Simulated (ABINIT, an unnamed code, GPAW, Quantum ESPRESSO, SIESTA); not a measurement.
## SrMg (Amm2, 6 atoms in the cell) computed with different codes at matched settings

Self-consistent single point, at a second geometry (lattice scaled by 0.98). First geometry:

```
CELL_PARAMETERS angstrom
      6.01833     0.00000     0.00000
      0.00000     2.08776     9.20513
      0.00000    -2.08776     9.20513
ATOMIC_POSITIONS crystal
  Sr 0.00000 0.00785 0.00785
  Sr 0.00000 0.32416 0.32416
  Sr 0.50000 0.56199 0.56199
  Mg 0.00000 0.66726 0.66726
  Mg 0.50000 0.88304 0.88304
  Mg 0.50000 0.22236 0.22236
```

Shared settings, as the unnamed code writes them: kpoints.mp_grid.grid = 3 4 4; scf.occupations.method = fermi_dirac; scf.occupations.width = 0.0073 Ry. Potentials and cutoffs stand in the table.

```tsv
code	model	ΔF from the first geometry (meV/atom)	pressure (GPa)	largest force (eV/Å)	cutoff
SIESTA	LDA PW92, numerical atomic orbitals DZP, PseudoDojo LDA standard norm-conserving potentials (rewritten from UPF to PSML)	41.5	3.83	0.338	grid 300 Ry
Quantum ESPRESSO	LDA (PZ), GBRV 1.5 ultrasoft (LDA) pseudopotentials	-17.1	-0.78	0.123	40 Ry
ABINIT	LDA (PW92), PAW (JTH v2.0 LDA PAW)	-16.9	-0.83	0.111	20 Ha
unnamed code	LDA (PW92), PAW files made with PBE	-17.0	-0.76	0.122	30.9 Ry
GPAW	LDA (Perdew-Wang 92), GPAW PAW datasets LDA (gpaw-data 1.0.1)	-15.6	-0.65	0.123	800 eV
```

Size of the force on each atom (eV/Å): Sizes of forces hide their directions.

| code | Sr1 | Sr2 | Sr3 | Mg4 | Mg5 | Mg6 |
|---|---|---|---|---|---|---|
| SIESTA | 0.102 | 0.005 | 0.058 | 0.338 | 0.253 | 0.046 |
| Quantum ESPRESSO | 0.109 | 0.054 | 0.029 | 0.084 | 0.123 | 0.095 |
| ABINIT | 0.106 | 0.047 | 0.024 | 0.081 | 0.111 | 0.097 |
| unnamed code | 0.110 | 0.053 | 0.029 | 0.083 | 0.122 | 0.095 |
| GPAW | 0.102 | 0.053 | 0.026 | 0.086 | 0.123 | 0.096 |

The spread over the programs that give each value: ΔF from the first geometry within 58.6 meV/atom; pressure within 4.66 GPa; largest force within 0.227 eV/Å.

SIESTA uses small atom-centred bases, whose incompleteness enters pressures, forces and empty levels differently from a plane-wave cutoff. The unnamed code's pressure is given at a fixed set of plane waves, as the other plane-wave codes print theirs. The same LDA comes in different parametrisations, which differ slightly. In the pressure, SIESTA (by 4.60) lies more than 1 GPa from the median of the plane-wave programs. In the force vectors, SIESTA (by 0.255) lies more than 0.08 eV/Å from the median of the plane-wave programs. Its ΔF even has the opposite sign to theirs. The SIESTA row stands for one small basis and one 300 Ry grid, with no convergence test of either, so it should not be read as what LDA gives for this compression.

The shared mesh is coarse (it stands for a supercell whose shortest vector is 16 Å), so the values are not converged in it.

The starting cell comes from a database of computed structures (which also holds hypothetical and non-ambient phases and stackings), without a prior relaxation at this level. For this run, on top of that: lattice scaled by 0.98.

Left out of this page: CP2K (unsound by tests on forces, stress, charge or solver warnings).

Keys are those of the unnamed code.
